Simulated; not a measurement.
**How far PBE and PBEsol part for TiO2, Ti → Tl**

The reference is TiO₂ in the anatase structure (space group I4_1/amd, No. 141; a = 3.798 Å, c = 9.704 Å).

(Cell as relaxed with PBE.)

Levels (PAW, earlier PAW set): PBE (420 eV, no spin-orbit coupling); PBEsol (420 eV, no SOC).

Each level relaxes its own structure.

| base | PBE | PBEsol |
|---|---|---|
| volume per atom | 11.67 Å³ | 11.32 Å³ |
| lattice parameter a | 3.798 Å | 3.770 Å |
| band gap | 2.13 eV | 2.11 eV |

The change: full substitution Ti → Tl, then cell and atoms are relaxed.

```json
[
 {"quantity": "lattice parameter a", "PBE": "4.427 Å", "PBEsol": "?"},
 {"quantity": "c/a ratio", "PBE": "2.459", "PBEsol": "?"}
]
```

**Question.** What does PBEsol give?

**Answer.** 
- lattice parameter a, PBEsol: 4.361 Å
- c/a ratio, PBEsol: 2.425

PBE's lattice parameter a lies 0.066 Å above PBEsol's (1.5 %); PBE's c/a ratio lies 0.034 above PBEsol's. Neither level is exact; PBEsol is the comparison here, not a measurement.

The magnetic state is the one reached from the starting moments; the real material's order can differ, and small cells can't hold many antiferromagnetic ones. Spin-orbit coupling, missing from the scalar runs, can matter with Tl. Whether these cells are dynamically stable was not tested. As relaxed here, TlO2 is a hypothetical phase, not in the database extracts checked. Spin-polarised in the final run: PBE TlO2; the other runs are not.
